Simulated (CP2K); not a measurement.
Worked example: self-consistent single point of the (111) slab of HfO2 (cut from a parent of space group no. 225; 6 atoms in the cell) in CP2K

Computed with CP2K 2026.2 with PBE, GPW, DZVP-MOLOPT-SR-GTH basis, GTH-PBE potentials (GTH_POTENTIALS).

This input was run:

```
&GLOBAL
  PROJECT bulk
  RUN_TYPE ENERGY_FORCE
  PRINT_LEVEL LOW
&END GLOBAL
&FORCE_EVAL
  METHOD Quickstep
  STRESS_TENSOR ANALYTICAL
  &DFT
    BASIS_SET_FILE_NAME BASIS_MOLOPT
    POTENTIAL_FILE_NAME GTH_POTENTIALS
    &QS
      METHOD GPW
      EPS_DEFAULT 1E-10
    &END QS
    &MGRID
      CUTOFF 500
      REL_CUTOFF 50
      NGRIDS 5
    &END MGRID
    &SCF
      SCF_GUESS ATOMIC
      EPS_SCF 1E-6
      MAX_SCF 100
      ADDED_MOS 9
      &DIAGONALIZATION
        ALGORITHM STANDARD
      &END DIAGONALIZATION
      &MIXING
        METHOD BROYDEN_MIXING
        ALPHA 0.3
        NBUFFER 12
      &END MIXING
      &SMEAR ON
        METHOD FERMI_DIRAC
        ELECTRONIC_TEMPERATURE [K] 232.09
      &END SMEAR
    &END SCF
    &KPOINTS
      SCHEME MONKHORST-PACK 4 4 1
      GAMMA_CENTERED T
    &END KPOINTS
    &XC
      &XC_FUNCTIONAL PBE
      &END XC_FUNCTIONAL
    &END XC
    &PRINT
      &MO
        EIGENVALUES T
        OCCUPATION_NUMBERS T
        NDIGITS 8
        FILENAME mo
        &EACH
          QS_SCF 0
        &END EACH
        ADD_LAST NUMERIC
      &END MO
      &MULLIKEN OFF
      &END MULLIKEN
    &END PRINT
  &END DFT
  &SUBSYS
    &CELL
      A 3.58132600 0.00000000 0.00000000
      B 1.79066300 3.10151900 0.00000000
      C 0.00000000 0.00000000 18.38619200
      PERIODIC XYZ
    &END CELL
    &COORD
      SCALED
      Hf       0.66666700     0.66666700     0.42047800
      Hf       0.00000000     0.00000000     0.57951600
      O        0.33333300     0.33333300     0.38072000
      O        0.00000000     0.00000000     0.46023600
      O        0.66666700     0.66666700     0.53975800
      O        0.33333300     0.33333300     0.61928000
    &END COORD
    &KIND Hf
      BASIS_SET DZVP-MOLOPT-SR-GTH-q12
      POTENTIAL GTH-PBE-q12
    &END KIND
    &KIND O
      BASIS_SET DZVP-MOLOPT-SR-GTH-q6
      POTENTIAL GTH-PBE-q6
    &END KIND
  &END SUBSYS
  &PRINT
    &FORCES ON
    &END FORCES
    &STRESS_TENSOR ON
    &END STRESS_TENSOR
  &END PRINT
&END FORCE_EVAL
```

Log, with long lists cut:

```
 GLOBAL| Method name                                                        CP2K
 GLOBAL| Project name                                                       bulk
 GLOBAL| Run type                                                   ENERGY_FORCE

 TOTAL NUMBERS AND MAXIMUM NUMBERS

  Total number of            - Atomic kinds:                                   2
                             - Atoms:                                          6
                             - Shell sets:                                     6
                             - Shells:                                        36
                             - Primitive Cartesian functions:                 32
                             - Cartesian basis functions:                    118
                             - Spherical basis functions:                    104

  Maximum angular momentum of- Orbital basis functions:                        3
                             - Local part of the GTH pseudopotential:          2
                             - Non-local part of the GTH pseudopotential:      4

 SCF PARAMETERS         Density guess:                                    ATOMIC
                        max_scf:                                             100
                        max_diis:                                              4
                        eps_scf:                                        1.00E-06
                        eps_diis:                                       1.00E-01
                        eps_eigval:                                     1.00E-05
                        level_shift [a.u.]:                             0.000000
                        added MOs                                         9    0
                        Mixing method:                            BROYDEN_MIXING
                                                charge density mixing in g-space
                        Smear method:                                FERMI_DIRAC
                        Electronic temperature [K]:                        232.1
                        Electronic temperature [a.u.]:                  7.35E-04
                        Accuracy threshold:                             1.00E-10
                        No outer SCF

 Extrapolation method: initial_guess

 Number of electrons:                                                         48
 Number of occupied orbitals:                                                 24
 Number of molecular orbitals:                                                33

 Number of orbital functions:                                                104
 Number of independent orbital functions:                                    104

 SCF WAVEFUNCTION OPTIMIZATION

  Step     Update method      Time    Convergence         Total energy    Change
     1 NoMix/Diag. 0.30E+00      -     2.09002853      -163.0104117482 -1.63E+02
     2 Broy./Diag. 0.30E+00      -     0.34818539      -157.1751213607  5.84E+00
     3 Broy./Diag. 0.30E+00      -     0.09480688      -163.1914778423 -6.02E+00
     4 Broy./Diag. 0.30E+00      -     0.03248863      -163.5256373019 -3.34E-01
     5 Broy./Diag. 0.30E+00      -     0.02776586      -162.7601540958  7.65E-01
     6 Broy./Diag. 0.30E+00      -     0.00837431      -163.0657676737 -3.06E-01
     7 Broy./Diag. 0.30E+00      -     0.00234106      -163.0164424325  4.93E-02
   [... 7 lines left out ...]
    15 Broy./Diag. 0.30E+00      -     0.00002956      -163.0639620966  8.07E-04
    16 Broy./Diag. 0.30E+00      -     0.00000778      -163.0642933396 -3.31E-04
    17 Broy./Diag. 0.30E+00      -     0.00000240      -163.0643079059 -1.46E-05
    18 Broy./Diag. 0.30E+00      -     0.00000146      -163.0643299847 -2.21E-05
    19 Broy./Diag. 0.30E+00      -     0.00000029      -163.0643344344 -4.45E-06

  *** SCF run converged in    19 steps ***

  Electronic density on regular grids:        -47.9999999953        0.0000000047
  Core density on regular grids:               47.9999999964       -0.0000000036
  Total charge density on r-space grids:        0.0000000011
  Total charge density g-space grids:           0.0000000011

  Overlap energy of the core charge distribution:               0.00000000287998
  Self energy of the core charge distribution:               -311.18214979970423
  Core Hamiltonian energy:                                     77.98465993732513
  Hartree energy:                                              96.42281641458433
  Exchange-correlation energy:                                -26.28966098950629
  Electronic entropic energy:                                  -0.00000000000000
  Fermi energy:                                                 0.02220626462338

  Total energy:                                              -163.06433443442108
  Total energy (extrapolated to T->0):                       -163.06433443442108

 ENERGY| Total FORCE_EVAL ( QS ) energy [hartree]           -163.064329236963431

 FORCES| Atomic forces [hartree/bohr]
 FORCES|   Atom     x               y               z               |f|
 FORCES|      1 -9.43272041E-08 -5.30081307E-08  2.23392930E-02   2.23392930E-02
 FORCES|      2  6.23093933E-08  1.55249932E-08 -2.23187080E-02   2.23187080E-02
 FORCES|      3  3.29981476E-07  1.81763755E-07 -9.39354580E-03   9.39354581E-03
 FORCES|      4 -1.14688829E-07 -5.44213180E-08  1.59005346E-02   1.59005346E-02
 FORCES|      5 -6.69954446E-07 -3.89060626E-07 -1.58908487E-02   1.58908488E-02
 FORCES|      6  5.36751825E-07  3.28203639E-07  9.37203630E-03   9.37203632E-03
 FORCES| Sum     5.00722164E-08  2.90023123E-08  8.76140304E-06
 FORCES| Total atomic force                                       8.76159412E-06

 STRESS| Analytical stress tensor [bar]
 STRESS|                        x                   y                   z
 STRESS|      x       -6.84441866564E+04   4.82709981593E+00   1.11512897523E-01
 STRESS|      y        4.82709981593E+00  -6.84488501135E+04   7.17983620580E-02
 STRESS|      z        1.11512897523E-01   7.17983620580E-02  -1.89170250584E+04
 STRESS| 1/3 Trace                                            -5.19366872761E+04
```

The run converged in 19 iterations.

The starting cell has typed, rounded lattice constants, without a prior relaxation at this level. The slab is cut from that crystal, and its faces are unrelaxed. Its lattice was rescaled by up to half a per cent. Spin polarisation is off, though cut faces can carry moments; a gap of a slab can lie between surface states. Values carry the incompleteness of an atom-centred basis. Forces in this geometry exceed 1 eV/Å.

Cost on one core of a shared machine: roughly 40 s.
